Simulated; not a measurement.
End structure of the (115) surface of silicon, 2 pairs of surface atoms bonded, Cl on both atoms of one pair (paired Si at depth 1.1 Å), H elsewhere (bottom of the slab: built like the top, H on every dangling bond, free):

```yaml
crystal:
  lattice:
    - [7.73575, 0.00000, 0.00000]
    - [1.93394, 10.04903, 0.00000]
    - [0.00000, 0.00000, 31.50000]
  atoms:
    - { symbol: Si, position: [0.09179, 0.00386, 0.30825] }
    - { symbol: Si, position: [0.40501, 0.00147, 0.30787] }
    - { symbol: Si, position: [0.43720, 0.21748, 0.32907] }
    - { symbol: Si, position: [0.95415, 0.22075, 0.32957] }
    - { symbol: Si, position: [0.18390, 0.63402, 0.34184] }
    - { symbol: Si, position: [0.49761, 0.63225, 0.34115] }
    - { symbol: Si, position: [0.52304, 0.85032, 0.36197] }
    - { symbol: Si, position: [0.05062, 0.85219, 0.36226] }
    - { symbol: Si, position: [0.18498, 0.26801, 0.37224] }
    - { symbol: Si, position: [0.68600, 0.25262, 0.36854] }
    - { symbol: Si, position: [0.62497, 0.47750, 0.39382] }
    - { symbol: Si, position: [0.13416, 0.48748, 0.39689] }
    - { symbol: Si, position: [0.27742, 0.89277, 0.40755] }
    - { symbol: Si, position: [0.77771, 0.88547, 0.40055] }
    - { symbol: Si, position: [0.72301, 0.10783, 0.42794] }
    - { symbol: Si, position: [0.22113, 0.11576, 0.42976] }
    - { symbol: Si, position: [0.37538, 0.51687, 0.43882] }
    - { symbol: Si, position: [0.86624, 0.52017, 0.43585] }
    - { symbol: Si, position: [0.81359, 0.74187, 0.46112] }
    - { symbol: Si, position: [0.31594, 0.73956, 0.46375] }
    - { symbol: Si, position: [0.46296, 0.14815, 0.47076] }
    - { symbol: Si, position: [0.96296, 0.14815, 0.47076] }
    - { symbol: Si, position: [0.90741, 0.37037, 0.49582] }
    - { symbol: Si, position: [0.40741, 0.37037, 0.49582] }
    - { symbol: Si, position: [0.55556, 0.77778, 0.50418] }
    - { symbol: Si, position: [0.05556, 0.77778, 0.50418] }
    - { symbol: Si, position: [0.00000, 0.00000, 0.52924] }
    - { symbol: Si, position: [0.50000, 0.00000, 0.52924] }
    - { symbol: Si, position: [0.64930, 0.40636, 0.53885] }
    - { symbol: Si, position: [0.14703, 0.40866, 0.53616] }
    - { symbol: Si, position: [0.08787, 0.63085, 0.56148] }
    - { symbol: Si, position: [0.59674, 0.62827, 0.56402] }
    - { symbol: Si, position: [0.74005, 0.03991, 0.57199] }
    - { symbol: Si, position: [0.24177, 0.03251, 0.57029] }
    - { symbol: Si, position: [0.18497, 0.25601, 0.59235] }
    - { symbol: Si, position: [0.68541, 0.26215, 0.59916] }
    - { symbol: Si, position: [0.83635, 0.67238, 0.60615] }
    - { symbol: Si, position: [0.32975, 0.66239, 0.60317] }
    - { symbol: Si, position: [0.27757, 0.88156, 0.62816] }
    - { symbol: Si, position: [0.77657, 0.89697, 0.63181] }
    - { symbol: Si, position: [0.93904, 0.29687, 0.63790] }
    - { symbol: Si, position: [0.41335, 0.29484, 0.63748] }
    - { symbol: Si, position: [0.28009, 0.51311, 0.65740] }
    - { symbol: Si, position: [0.96401, 0.51540, 0.65807] }
    - { symbol: Si, position: [0.02533, 0.93185, 0.67132] }
    - { symbol: Si, position: [0.50856, 0.92862, 0.67083] }
    - { symbol: Si, position: [0.37078, 0.14549, 0.69200] }
    - { symbol: Si, position: [0.05771, 0.14787, 0.69243] }
    - { symbol: H, position: [0.03120, 0.96578, 0.26544] }
    - { symbol: H, position: [0.48247, 0.96327, 0.26487] }
    - { symbol: H, position: [0.41341, 0.30997, 0.29146] }
    - { symbol: H, position: [0.93144, 0.31317, 0.29196] }
    - { symbol: H, position: [0.12356, 0.59524, 0.29907] }
    - { symbol: H, position: [0.57075, 0.59811, 0.29748] }
    - { symbol: Cl, position: [0.35873, 0.56277, 0.71780] }
    - { symbol: Cl, position: [0.86791, 0.56139, 0.71935] }
    - { symbol: H, position: [0.04859, 0.83973, 0.70887] }
    - { symbol: H, position: [0.53176, 0.83675, 0.70840] }
    - { symbol: H, position: [0.43212, 0.18489, 0.73449] }
    - { symbol: H, position: [0.97906, 0.18711, 0.73515] }
```

Set-up: 60 atoms, 15.2 Å thick at the start with caps and adatoms; mesh 4x3x1; 0.025 eV smearing; dipole correction on; 8 atoms held, the rest relaxed; no symmetry held; no spin, no spin-orbit, no U. In PBE it is, or lies within 0.01 eV a 1x1 cell of, the lowest of the 2 structures of its composition computed so far; subsurface sites and larger cells were not tried.

Question: What gap of the slab on its k-mesh does PBE give?

Answer: 1.18 eV

Question: Predict the highest filled level below the top vacuum level from PBE.

Answer: 5.38 eV
